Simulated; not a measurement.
Partial pair distribution functions of a relaxed model of amorphous silicon (Si₁₄₄), broadened by 0.06 Å; density 2.30 g/cm³. All values below come from PBE, scalar-relativistic without spin-orbit coupling (plane waves to 420 eV, PAW).

Preparation: random packing, an ab initio melt and quench, and a relaxation. The hot cell started wider than the set density and was brought back towards it in steps. It is a model cell: composition and starting density were chosen by hand, and all elements were melted together. No dispersion term was used. Its density started from a set value of 2.33 and ended at 2.30 g/cm³. The quench (nominally 110 K/ps over its main leg) was far faster than any real one, so the model tends to hold more defects than a real film. One small periodic cell is one sample of the glass; other quenches scatter about these values. The volume was free in the relaxation, at fixed shape. Stress components on the final sampling reach 1.0 GPa. On a 2×2×2 Γ-centred mesh force components of up to 0.23 eV/Å stay, since the relaxation ran on the zone centre alone. Cycles of charging lowered its energy after that relaxation.

```json
[
 {"r (Å)": "2.10", "g Si-Si": "0.00"},
 {"r (Å)": "2.20", "g Si-Si": "0.30"},
 {"r (Å)": "2.30", "g Si-Si": "3.68"},
 {"r (Å)": "2.40", "g Si-Si": "5.58"},
 {"r (Å)": "2.50", "g Si-Si": "1.66"},
 {"r (Å)": "2.60", "g Si-Si": "0.32"},
 {"r (Å)": "2.70", "g Si-Si": "0.08"},
 {"r (Å)": "2.80", "g Si-Si": "0.05"},
 {"r (Å)": "2.90", "g Si-Si": "0.12"},
 {"r (Å)": "3.00", "g Si-Si": "0.10"},
 {"r (Å)": "3.10", "g Si-Si": "0.16"},
 {"r (Å)": "3.20", "g Si-Si": "0.27"},
 {"r (Å)": "3.30", "g Si-Si": "0.56"},
 {"r (Å)": "3.40", "g Si-Si": "0.86"},
 {"r (Å)": "3.50", "g Si-Si": "1.20"},
 {"r (Å)": "3.60", "g Si-Si": "1.37"},
 {"r (Å)": "3.70", "g Si-Si": "1.59"},
 {"r (Å)": "3.80", "g Si-Si": "1.91"},
 {"r (Å)": "3.90", "g Si-Si": "1.85"},
 {"r (Å)": "4.00", "g Si-Si": "1.69"},
 {"r (Å)": "4.10", "g Si-Si": "1.55"},
 {"r (Å)": "4.20", "g Si-Si": "1.31"},
 {"r (Å)": "4.30", "g Si-Si": "1.16"},
 {"r (Å)": "4.40", "g Si-Si": "0.87"},
 {"r (Å)": "4.50", "g Si-Si": "0.76"},
 {"r (Å)": "4.60", "g Si-Si": "0.73"},
 {"r (Å)": "4.70", "g Si-Si": "0.70"},
 {"r (Å)": "4.80", "g Si-Si": "0.69"},
 {"r (Å)": "4.90", "g Si-Si": "0.70"},
 {"r (Å)": "5.00", "g Si-Si": "0.76"},
 {"r (Å)": "5.10", "g Si-Si": "0.77"},
 {"r (Å)": "5.20", "g Si-Si": "0.79"},
 {"r (Å)": "5.30", "g Si-Si": "0.82"},
 {"r (Å)": "5.40", "g Si-Si": "0.89"},
 {"r (Å)": "5.50", "g Si-Si": "0.96"},
 {"r (Å)": "5.60", "g Si-Si": "1.16"},
 {"r (Å)": "5.70", "g Si-Si": "1.27"},
 {"r (Å)": "5.80", "g Si-Si": "1.23"},
 {"r (Å)": "5.90", "g Si-Si": "1.23"},
 {"r (Å)": "6.00", "g Si-Si": "1.13"}
]
```

Within 2.72 Å each Si has 4.10 Si neighbours on average.
